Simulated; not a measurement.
**A constructed model of the (111) surface of fcc Ag, a layer of V in place of the second plane (bottom of the slab: a bare face, its two planes held)**

Calculation: PBE (plane waves to 420 eV, PAW).

Set-up: 6 atoms, 12.1 Å thick at the start with caps and adatoms (thin: gaps and levels are the slab's own); mesh 15x15x1; 0.1 eV smearing; dipole correction on; 2 atoms held, the rest relaxed; start symmetry kept, larger cells not searched; spin-polarised, ending with about 1.0 μB a cell; orders that need a larger cell were not tried, no spin-orbit, no U. In PBE it lies 0.07 eV a 1x1 cell over the lowest computed structure of the same composition (a layer of V in place of the third plane).

| Property | Result |
|---|---|
| work function of the top face | 3.96 eV |
| energy released by relaxation | 0.11 eV |
| magnetic moment of the cell | 1.03 μB |
| cost | about 4 core-minutes (a rough figure) |
